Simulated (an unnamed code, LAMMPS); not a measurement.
**Ladder of methods for the bulk modulus of cubic perovskite BaZrO3**

Reference value: 189 GPa (measured, temperature not stated, no zero-point or thermal correction; as tabulated in Sepliarsky et al. (2023), arXiv:2212.03924).

| level (code) | value (GPa) | cell (Å³/atom) |
|---|---|---|
| ionic model pedone2006 (rigid ions, LAMMPS) | 180 | 14.78 |
| LDA (unnamed code) | 175 | 14.27 |
| PBE (unnamed code) | 150 | 15.11 |
| PBEsol-D3(BJ) (unnamed code) | 170 | 14.36 |
| r²SCAN+SOC (unnamed code) | ___ | 14.87 |
| HSE06 (unnamed code) | ___ | 14.73 |
| Hartree–Fock (unnamed code) | 171 | 15.14 |

Task: Some entries are withheld; supply them.

Result: 
- r²SCAN+SOC (unnamed code), value (GPa): 163
- HSE06 (unnamed code), value (GPa): 165

Differences against the reference: ionic model pedone2006 -4.8 %, LDA -7.4 %, PBE -21 %, PBEsol-D3(BJ) -10.1 %, r²SCAN+SOC -13.8 %, HSE06 -12.7 %, Hartree–Fock -9.5 %.

The reference's temperature isn't stated, so close values are not ranked against it. Measured bulk moduli of BaZrO3 differ widely between experiments, so no level is judged by its difference from this one value. All the levels shown lie below it.

The reference isn't brought to a static lattice, while the calculations are for one, so the differences are not the levels' errors alone. A static lattice is as a rule stiffer than a warm one, by over a tenth in soft solids.  Each level is taken at its own relaxed cell. Cutoffs and k meshes differ between the levels. The unnamed code's density-functional and Hartree–Fock values are scalar-relativistic unless marked +SOC, with PAW data made under PBE.

Empirical potentials (ionic model pedone2006) are fitted to chosen data: where that held the value shown, agreement is built in, and what lay outside the fit can be far off.

Differences are worked out from the printed values.
